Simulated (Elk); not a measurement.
# Convergence study of the basis cutoff for Dy (P-3m1, 2 atoms in the cell)

```yaml
crystal:
  lattice:
    - [1.80398, -3.12458, 0.00000]
    - [1.80398, 3.12458, 0.00000]
    - [0.00000, 0.00000, 5.67825]
  atoms:
    - { symbol: Dy, position: [0.33333, 0.66667, 0.25881], spin: 5.0 }
    - { symbol: Dy, position: [0.66667, 0.33333, 0.75000], spin: 5.0 }
```
(The spins are starting values, not results.)

Method: PBE, all-electron FP-LAPW, Elk's shipped species files, default APW+lo basis (Elk 10.2.4).

Base settings: xctype = 20; spinpol = true; rgkmax = 7; stype = 3; swidth = 0.00367493 Ha; ngridk = 4 4 2; reducebf = 0.5; nempty = 10 per atom; bfcmt = [[0.0, 0.0, -1.25], [0.0, 0.0, -1.25]].

The second cell is the first with its lattice scaled by 0.98.

The mesh stays at the base's, so the ladder's end is converged at best in this setting alone.

Only quantities that move along the ladder and can be compared are tabulated.

The starting cell has typed, rounded lattice constants, without a prior relaxation at this level. Its lattice was rescaled by up to half a per cent. One atom was moved a little off its site on purpose. The magnetic order is the one reached from the typed start; others were not searched systematically. With U or open f shells several self-consistent states can exist. The f electrons are in the valence without U or exact exchange, which can misplace them near the Fermi level. Spin-orbit terms, which matter for f shells, are left out. Values depend on the basis (sphere radii, cutoffs, local orbitals), which need not be converged. Without a gap this mesh is coarse (it stands for a supercell whose shortest vector is 11 Å).

| rgkmax | free energy less the last step's (meV/atom) | energy of the compressed cell less the first (meV/atom) | net moment (μB/atom) |
|---|---|---|---|
| 4.14 | 5710.96 | -132.93 | 4.770 |
| 4.43 | 4548.64 | -280.18 | 4.861 |
| 4.7 | 3548.96 | 11.65 | 4.824 |
| 4.95 | 2908.53 | -64.97 | 4.857 |
| 5.19 | 2363.18 | 43.92 | 4.881 |
| 5.42 | 1884.68 | -86.04 | 4.841 |
| 5.86 | 1232.29 | 20.09 | 4.838 |
| 6.26 | 772.92 | 57.81 | 4.801 |
| 6.64 | 497.33 | 34.17 | 4.762 |
| 7 | 309.40 | 18.31 | 4.740 |
| 7.34 | 201.41 | 25.80 | 4.725 |
| 7.67 | 129.86 | 32.68 | 4.718 |
| 8.13 | 65.40 | 24.44 | 4.707 |
| 8.57 | 27.21 | 30.07 | 4.699 |
| 9.26 | 0.00 | 31.37 | 4.692 |

Coarsest rgkmax that holds the free energy within 5 meV/atom: not settled: the last two steps still differ by 27 meV/atom, over half the tolerance, so the ladder does not show it.

State of the net moment at the end of the ladder: still drifting one way, by 0.014 μB/atom over the last two steps, so the last step is no safe reference.

Coarsest rgkmax that holds the energy of the compressed cell less the first within 2 meV/atom: not settled: the last two steps still differ by 1.3 meV/atom, over half the tolerance, so the ladder does not show it.
